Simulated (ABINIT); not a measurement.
```yaml
crystal:
  lattice:
    - [3.63175, 0.00000, 0.00000]
    - [0.00000, 3.85065, 0.00000]
    - [0.00000, 0.00000, 19.24192]
  atoms:
    - { symbol: Li, position: [0.00000, 0.00000, 0.36379] }
    - { symbol: Li, position: [0.00000, 0.00000, 0.47276] }
    - { symbol: Li, position: [0.50000, 0.50000, 0.41828] }
    - { symbol: N, position: [0.50000, 0.00000, 0.41828] }
    - { symbol: Li, position: [0.50000, 0.00000, 0.52724] }
    - { symbol: Li, position: [0.50000, 0.00000, 0.63621] }
    - { symbol: Li, position: [0.00000, 0.50000, 0.58173] }
    - { symbol: N, position: [0.00000, 0.00000, 0.58173] }
```

Computed with PBE, norm-conserving pseudopotentials (PseudoDojo nc-sr-05 PBE standard) (plane waves; ABINIT).

The set-up and first iterations of an ABINIT log for the (100) slab of Li3N (cut from a parent of space group no. 191; 8 atoms in the cell):

```
 Symmetries : space group Pm m a (# 51); Bravais oP (primitive ortho.)

 -outvars: echo values of preprocessed input variables --------
            acell      6.8630128831E+00  7.2766739336E+00  3.6361953402E+01 Bohr
           diemac      2.00000000E+01
             ecut      8.40089579E+01 Hartree
           enunit           1
              ixc     -101130
         kptrlatt        3    0    0      0    3    0      0    0    1
          kptrlen      2.05890386E+01
            natom           8
            nband          19
            ngfft          60      64     320
             nkpt           4
            nstep          50
             nsym           8
           ntypat           2
           occopt           3
          spgroup          51
           toldfe      1.00000000E-09 Hartree
           tsmear      3.67493254E-04 Hartree
            typat      1  1  1  2  1  1  1  2
   [... lines left out ...]
                       5.0000000000E-01  0.0000000000E+00  4.1827250000E-01
                       5.0000000000E-01  0.0000000000E+00  5.2724250000E-01
                       5.0000000000E-01  0.0000000000E+00  6.3621100000E-01
                       0.0000000000E+00  5.0000000000E-01  5.8172750000E-01
                       0.0000000000E+00  0.0000000000E+00  5.8172750000E-01
            znucl        3.00000    7.00000

== DATASET  1 ==================================================================

 Real(R)+Recip(G) space primitive vectors, cartesian coordinates (Bohr,Bohr^-1):
 R(1)=  6.8630129  0.0000000  0.0000000  G(1)=  0.1457086  0.0000000  0.0000000
 R(2)=  0.0000000  7.2766739  0.0000000  G(2)=  0.0000000  0.1374254  0.0000000
 R(3)=  0.0000000  0.0000000 36.3619534  G(3)=  0.0000000  0.0000000  0.0275013
 Unit cell volume ucvol=  1.8159126E+03 bohr^3
 Angles (23,13,12)=  9.00000000E+01  9.00000000E+01  9.00000000E+01 degrees

 getcut: wavevector=  0.0000  0.0000  0.0000  ngfft=  60  64 320
         ecut(hartree)=     84.009   => boxcut(ratio)=   2.11889

12 -101130 1 -1 1944                          pspcod,pspxc,lmax,lloc,mmax
     nproj     2     2

12 -101130 1 -1 1058                          pspcod,pspxc,lmax,lloc,mmax
     nproj     2     2

   7.52648655E+02                                ecore*ucvol(ha*bohr**3)

_setup2: Arith. and geom. avg. npw (full set) are   66773.000   66772.962
--- !BeginCycle
solver: {iscf: 7, nstep: 50, nline: 4, wfoptalg: 0, }
tolerances: {toldfe: 1.00E-09, }
...

     iter   Etot(hartree)      deltaE(h)  residm     vres2
 ETOT  1  -63.156660577477    -6.316E+01 3.024E-01 7.706E+04
 ETOT  2  -63.016355416769     1.403E-01 3.525E-03 3.793E+04
 ETOT  3  -63.958123783916    -9.418E-01 6.130E-03 3.649E+04
 ETOT  4  -64.022573642806    -6.445E-02 4.440E-04 2.408E+04
 ETOT  5  -64.044679094518    -2.211E-02 1.258E-02 1.232E+04
```

Problem. How does the run end?

Solution. The run ended unconverged after 50 iterations. It gives no final result for the task that was set. The log goes on:

```
   [... 41 lines left out ...]
 ETOT 47  -64.053651283186     1.854E-06 7.958E-08 2.114E+00
 ETOT 48  -64.053654005115    -2.722E-06 2.876E-07 8.174E-01
 ETOT 49  -64.053654131898    -1.268E-07 1.464E-07 3.046E-01
 ETOT 50  -64.053654111891     2.001E-08 1.064E-08 4.147E-01

 Cartesian components of stress tensor (hartree/bohr^3)
  sigma(1 1)=  9.33386914E-05  sigma(3 2)=  0.00000000E+00
  sigma(2 2)=  7.15028567E-07  sigma(3 1)=  0.00000000E+00
  sigma(3 3)= -1.86923896E-06  sigma(2 1)=  0.00000000E+00
 scprqt:  WARNING -
  nstep=   50 was not enough SCF cycles to converge;
  maximum energy difference=  2.001E-08 exceeds toldfe=  1.000E-09

 ----iterations are completed or convergence reached----

 reduced coordinates (array xred) for    8 atoms
       0.000000000000      0.000000000000      0.363789000000
       0.000000000000      0.000000000000      0.472757500000
       0.500000000000      0.500000000000      0.418272500000
       0.500000000000      0.000000000000      0.418272500000
       0.500000000000      0.000000000000      0.527242500000
       0.500000000000      0.000000000000      0.636211000000
       0.000000000000      0.500000000000      0.581727500000
       0.000000000000      0.000000000000      0.581727500000
 cartesian forces (eV/Angstrom) at end:
    1      0.00000000000000    -0.00000000000000     0.04216951585195
    2      0.00000000000000    -0.00000000000000    -0.03718854089325
   [... lines left out ...]
 Fermi (or HOMO) energy (eV) =  -1.28260   Average Vxc (eV)=  -3.64544
   [... lines left out ...]
internal            : -6.40536541118912E+01
'-kT*entropy'       :  4.39037523236467E-16
total_energy        : -6.40536541118912E+01
total_energy_eV     : -1.74298856967434E+03
band_energy         : -2.32431221429782E+01
...

-Cartesian components of stress tensor (GPa)         [Pressure= -9.0405E-01 GPa]
- sigma(1 1)=  2.74611865E+00  sigma(3 2)=  0.00000000E+00
- sigma(2 2)=  2.10368632E-02  sigma(3 1)=  0.00000000E+00
- sigma(3 3)= -5.49948998E-02  sigma(2 1)=  0.00000000E+00

 Calculation completed.
```

The starting cell has typed, rounded lattice constants, without a prior relaxation at this level. The slab is cut from that crystal, and its faces are unrelaxed. Its lattice was rescaled by up to half a per cent.

The run was DFT, PBE, plane waves, norm-conserving pseudopotentials (PseudoDojo nc-sr-05 PBE standard). Main settings of its input:

| key | value |
|---|---|
| pseudos | [Li.upf, N.upf] |
| ecut | 2286 eV |
| occopt | 3 |
| tsmear | 0.01 eV |
| ngkpt | 3 3 1 |
| nshiftk | 1 |
| shiftk | 0 0 0 |
| potentials | PseudoDojo nc-sr-05 PBE standard |
| nband | 19 |
| kptopt | 1 |
| nstep | 50 |
| toldfe | 1e-09 Ha |
